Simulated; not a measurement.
Start from BeTe in the zinc blende structure (space group F-43m, No. 216; a = 5.604 Å). Axes: x, y, z lie along the cube axes.

All numbers come from PBEsol (PAW, without spin-orbit coupling).

Strains are applied to the cell and any free atomic positions relax.

One change was made to it. Results:

The pressure (mean of the normal stresses, compression positive) decreases by 0.874 GPa to -0.87 GPa; the shortest interatomic distance grows by 0.012 Å to 2.439 Å; the valence-band top at Γ (three highest levels, from the VBM) becomes 0.00, 0.00, -0.08 eV (base: 0.00, 0.00, 0.00 eV).

Question: Which change produced these results?
A) uniaxial strain ε_zz = −2.00 %
B) uniaxial strain ε_zz = +1.50 %
C) uniaxial strain ε_zz = +1.00 %

Answer: B, uniaxial strain ε_zz = +1.50 %. For comparison, the valence-band top at Γ in the other runs: uniaxial strain ε_zz = −2.00 % gives 0.00, -0.11, -0.11 eV; uniaxial strain ε_zz = +1.00 % gives 0.00, 0.00, -0.05 eV.

With Te present, leaving out spin-orbit coupling can change the band edges. The levels and masses belong to the bands next to the band gap. No phonon test of stability was made.
